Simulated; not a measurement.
```
CELL_PARAMETERS angstrom
      6.79934     0.00068    -0.17841
      3.40007     5.89062    -0.04996
      3.21117     2.64357    28.33590
ATOMIC_POSITIONS crystal
  As 0.64340 0.28098 0.04403
  As 0.05142 0.14966 0.04686
  As 0.51254 0.68690 0.04681
  As 0.11765 0.75642 0.04721
  As 0.22576 0.82807 0.14726
  As 0.72733 0.83155 0.13988
  As 0.22690 0.33182 0.13950
  As 0.72666 0.32833 0.14555
  As 0.88224 0.45074 0.23952
  As 0.37969 0.44678 0.24127
  As 0.88039 0.94688 0.24243
  As 0.38223 0.95201 0.24107
  As 0.53657 0.06971 0.34058
  As 0.03513 0.07252 0.33887
  As 0.53368 0.56962 0.33686
  As 0.03777 0.56270 0.33937
  As 0.18431 0.69451 0.43400
  As 0.69097 0.68478 0.43464
  As 0.20094 0.17418 0.44201
  As 0.69069 0.19831 0.43835
  B  0.05906 0.16872 0.12011
  B  0.56671 0.17907 0.11666
  B  0.06755 0.67984 0.11882
  B  0.55714 0.67052 0.12030
  B  0.71656 0.79740 0.21505
  B  0.21773 0.79341 0.21962
  B  0.71640 0.29140 0.21837
  B  0.21926 0.29414 0.21439
  B  0.37154 0.41102 0.31407
  B  0.87165 0.41533 0.31315
  B  0.37287 0.91708 0.31472
  B  0.87237 0.91120 0.31616
  B  0.02574 0.04021 0.41253
  B  0.53082 0.03307 0.41442
  B  0.02983 0.52034 0.41312
  B  0.52427 0.53704 0.40923
  B  0.45678 0.88325 0.54791
  B  0.09706 0.65429 0.50210
  B  0.67420 0.23326 0.51220
  B  0.22459 0.08682 0.51736
  As 0.09908 0.68653 0.60274
  As 0.40031 0.78041 0.61672
  As 0.93326 0.15647 0.55673
  As 0.93926 0.06787 0.71417
  As 0.29026 0.37510 0.71425
  As 0.62381 0.72544 0.72390
  As 0.94807 0.32680 0.83553
  As 0.27398 0.66108 0.83465
  As 0.61332 0.00248 0.83952
  As 0.93297 0.59119 0.96420
  As 0.26044 0.93954 0.94945
  As 0.59683 0.27270 0.95549
  Ga 0.78408 0.86171 0.53306
  Ga 0.32626 0.34147 0.53590
  Ga 0.58195 0.58446 0.51517
  Ga 0.60660 0.43719 0.68555
  Ga 0.95603 0.73347 0.68679
  Ga 0.29466 0.04365 0.68430
  Ga 0.61533 0.68184 0.81028
  Ga 0.94364 0.01567 0.80276
  Ga 0.28673 0.33815 0.80282
  Ga 0.61652 0.92939 0.92772
  Ga 0.93551 0.30097 0.92270
  Ga 0.24513 0.62317 0.92326
```

The first 40 atoms are the substrate (BAs-zb), the rest the film (GaAs-zb).

Values marked by level come from PBE (plane waves to 420 eV, PAW); HSE06 (plane waves to 420 eV, PAW). Geometries and values that name no level are of the first. Spin–orbit coupling is left out; PBE gaps are too small against experiment. Its k-point mesh 4×4×1, Fermi–Dirac width 0.05 eV. HSE06 ran on meshes of its own (7×7×7, 3×3×5); its edges and gaps are taken over the mesh and over extra points off it, mostly where PBE has its edges.

Question: Describe the bonding at the interfaces and give the band alignment.

Answer: A periodic stack without vacuum, zinc-blende GaAs (1 1 1) on zinc-blende BAs (1 1 1) (film strained to the substrate, faces as cut): substrate slab As20B20, film As12Ga12, surface cells [[-2, 2], [-2, 0]] and [[2, -1], [1, 1]], film strained by -3.3 and -3.3 %, faces As/B and Ga/As as cut (like faces can put a slab off its formula).
The interface area is 40.1 Å² and the period is 28.39 Å. The gaps between the outermost planes at the two interfaces comes out as -0.93 and 2.27 Å (negative where the B and Ga planes have run into each other, so that this interface is disordered and not abrupt), the B–Ga contacts across the interfaces within 1.22 times the sum of covalent radii comes out as 8, mean 2.16 Å and the As–B contacts across the interfaces within 1.22 times the sum of covalent radii comes out as 3, mean 2.07 Å. The As–As contacts across the interfaces within 1.22 times the sum of covalent radii is 1, mean 2.59 Å. The As–Ga contacts across the interfaces within 1.22 times the sum of covalent radii is 1, mean 2.48 Å, the two interfaces is unlike, so that offsets are their mean (both are polar, B facing Ga and As facing As, so the offsets belong to this stack and not to GaAs on BAs in general) and the valence offset, film less substrate (PBE) is +0.16 eV. The valence offset, film less substrate (HSE06 edges on the PBE line-up) is +0.15 eV. The conduction offset (HSE06 edges on the PBE line-up) is -0.49 eV and the spin-polarised check at this geometry is falls back to no moment.
